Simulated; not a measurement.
## A computed series for TiC: response to strain

Consider TiC in the rock salt structure (space group Fm-3m, No. 225; a = 4.333 Å; relaxed with 0.1 eV smearing). Axes: x, y, z lie along the cube axes.

Strains are applied to the cell and any free atomic positions relax.

The values are results of an electronic-structure code, PBE, PAW, cutoff 420 eV, scalar-relativistic without spin-orbit coupling, not measurements.

Notes on the quantities. pressure: mean of the normal stresses, compression positive; energy relative to the base: free energy F.

```csv
case,shortest interatomic distance,pressure,energy relative to the base
base,2.167 Å,0.0 GPa,0 meV/atom
uniaxial strain ε_zz = −3.00 %,2.102 Å,8.6 GPa,+16 meV/atom
uniaxial strain ε_zz = −2.50 %,2.112 Å,7.0 GPa,+11 meV/atom
uniaxial strain ε_zz = −2.00 %,2.123 Å,5.5 GPa,+7.0 meV/atom
uniaxial strain ε_zz = −1.50 %,2.134 Å,4.0 GPa,+3.9 meV/atom
uniaxial strain ε_zz = −1.00 %,2.145 Å,2.6 GPa,+1.7 meV/atom
uniaxial strain ε_zz = −0.50 %,[?],[?],+0.4 meV/atom
uniaxial strain ε_zz = +0.50 %,2.167 Å,-1.2 GPa,+0.4 meV/atom
uniaxial strain ε_zz = +1.00 %,2.167 Å,-2.4 GPa,+1.6 meV/atom
uniaxial strain ε_zz = +1.50 %,2.167 Å,-3.5 GPa,+3.4 meV/atom
```

Problem. Complete the table.

Solution. 
- uniaxial strain ε_zz = −0.50 %, shortest interatomic distance: 2.156 Å
- uniaxial strain ε_zz = −0.50 %, pressure: 1.3 GPa

Whether these cells are dynamically stable was not tested. All final runs are without spin polarisation.
